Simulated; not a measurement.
Consider the following.

```
CELL_PARAMETERS angstrom
      0.00000     3.08895     3.08895
      3.08895     0.00000     3.08895
      3.08895     3.08895     0.00000
ATOMIC_POSITIONS crystal
  Te 0.00000 0.00000 0.00000
  Pb 0.50000 0.50000 0.50000
```

Rock-salt PbTe, with the cell relaxed under a pressure of 7.5 GPa. No spin polarisation.

Calculations: PBEsol/PAW, no spin-orbit coupling. Settings: 9×9×9 k-points, 0.05 eV Fermi–Dirac smearing.

Task: Predict the band gap, electron mass and hole mass.

Result: 
* **Band gap**: 0.32 eV
* **Electron mass (principal values)**: 0.093, 0.093, 0.16 mₑ
* **Hole mass (principal values)**: 0.040, 0.040, 0.19 mₑ

Spin-orbit coupling is missing from the scalar runs, and it is large for Pb and Te. Effective masses come from finite differences of ±0.01 Å⁻¹. Relaxations can't break the symmetry they start with, and stability was not tested.
